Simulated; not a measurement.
Portlandite Ca(OH)2 (brucite type, model structure): interlayer binding energy by level of theory

No measured value is used here.

| level (code) | value (meV/Å²) | cell (Å³/atom) |
|---|---|---|
| LDA | 34.0 | 9.79 |
| PBE | 9.1 | 11.38 |
| PBEsol | 17.4 | 10.47 |
| PBE-D3(BJ) | ___ | 10.64 |
| PBE-D4 | 22.6 | 10.81 |
| rVV10 | ___ | 10.78 |
| PBE0-D3(BJ) | 32.0 | 10.64 |

**Question.** Some entries are withheld; supply them.

**Answer.** 
- PBE-D3(BJ), value (meV/Å²): 30.8
- rVV10, value (meV/Å²): 29.4

Values are at the level's own relaxed cell; PBE0-D3(BJ) at the PBE-D3(BJ) cell. The program's density-functional and Hartree–Fock values are scalar-relativistic unless marked +SOC, with PAW data made under PBE.

A model structure was made by putting elements into a prototype or built by hand; it is no filed structure, and can be a saddle point held by its symmetry.
